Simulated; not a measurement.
## TiC: biaxial strain −0.84 %, plane normal [001], relaxed out of plane

Base system: TiC in the rock salt structure (space group Fm-3m, No. 225; a = 4.333 Å; relaxed with 0.1 eV smearing). Axes: x, y, z lie along the cube axes.

Modification: compressive biaxial strain of 0.84 % in the plane normal to [001], as in epitaxy on a mismatched substrate; the out-of-plane cell vector and the atoms relax.

All numbers come from PBE (PAW, no SOC), earlier PAW set. Settings: 23×23×23 k-points, 0.1 eV Fermi–Dirac smearing.

| quantity | base | changed | shift |
|---|---|---|---|
| volume per atom | 10.17 Å³ | 10.04 Å³ | -0.13 Å³ |
| space group | Fm-3m (No. 225) | I4/mmm (No. 139) | – |
| shortest interatomic distance | 2.166 Å | 2.148 Å | -0.018 Å |
| energy relative to the base (free energy F) | 0 meV/atom | +2.6 meV/atom | +2.6 meV/atom |
| pressure (mean of the normal stresses, compression positive) | 0.0 GPa | 3.4 GPa | +3.4 GPa |
| band gap | zero | zero | – |
| out-of-plane strain | – | +0.41 % | – |
| ratio −ε⊥/ε∥ | – | 0.49 | – |
| mean in-plane stress (compression positive) | – | +5.0 GPa | – |

Final structure (turned so that z lies along the plane normal):

```
TiC
1.0
    3.03796     0.00000     0.00000
    0.00000     3.03796     0.00000
    1.51898    -1.51898     2.17521
C Ti
1 1
Cartesian
  0.00000   0.00000   0.00000
  1.51898   1.51898   0.00000
```

Stability against distortions was not tested. All final runs are without spin polarisation.
